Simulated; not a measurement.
Consider CdSe in the zinc blende structure (space group F-43m, No. 216; a = 6.196 Å). Axes: x, y, z lie along the cube axes.

(Cell as relaxed with PBE.)

Levels (PAW, earlier PAW set): PBE (420 eV, scalar-relativistic without spin-orbit coupling); r2SCAN (500 eV, without spin-orbit coupling).

Each level relaxes its own structure.

```tsv
base	PBE	r2SCAN
volume per atom	29.74 Å³	28.84 Å³
lattice parameter a	6.196 Å	6.133 Å
band gap	0.49 eV	1.03 eV
```

Modification: compressive biaxial strain of 2.42 % in the plane normal to [110], as in epitaxy on a mismatched substrate; the out-of-plane cell vector and the atoms relax.

```csv
quantity,PBE,r2SCAN
band gap,0.46 eV,0.98 eV
"valence-band top at Γ (three highest levels, from the VBM)","0.00, -0.05, -0.20 eV","0.00, -0.05, -0.22 eV"
energy relative to the base (free energy F),+7.7 meV/atom,+7.9 meV/atom
out-of-plane strain,+2.38 %,+2.58 %
```

PBE's band gap lies 0.52 eV below r2SCAN's; PBE's out-of-plane strain lies 0.193 % below r2SCAN's. Neither level is exact; r2SCAN is the comparison here, not a measurement.

No phonon test of stability was made.
